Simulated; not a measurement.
A calculation on Pb (P6₃/mmc, No. 194, 4 atoms in the cell; start mp-1186444; another form than the element's usual one) returned lattice constant a 3.431 Å, lattice parameter c 11.391 Å, cohesive energy 3.76 eV/atom.

Problem. Which level of theory produced these numbers?
A. r²SCAN
B. PBE
C. LDA
D. PBEsol

Solution. C, LDA

The others give: PBEsol 3.470 Å, 11.507 Å, 3.34 eV/atom; PBE 3.548 Å, 11.739 Å, 2.94 eV/atom; r²SCAN 3.510 Å, 11.668 Å, 2.81 eV/atom.

Unless a cell is named, each level is at its own relaxed cell (LDA 29.03, PBE 32.00, PBEsol 30.00, r²SCAN 31.13 Å³/atom).

Caveats: the relaxation could not lower the start's symmetry, so the cell can be a saddle point above a distorted one (PBEsol, PBE, r²SCAN, LDA). The program's density-functional and Hartree–Fock values are scalar-relativistic unless marked +SOC, with PAW data made under PBE.

A start named mp-… is a Materials Project structure, which need not be a measured phase.
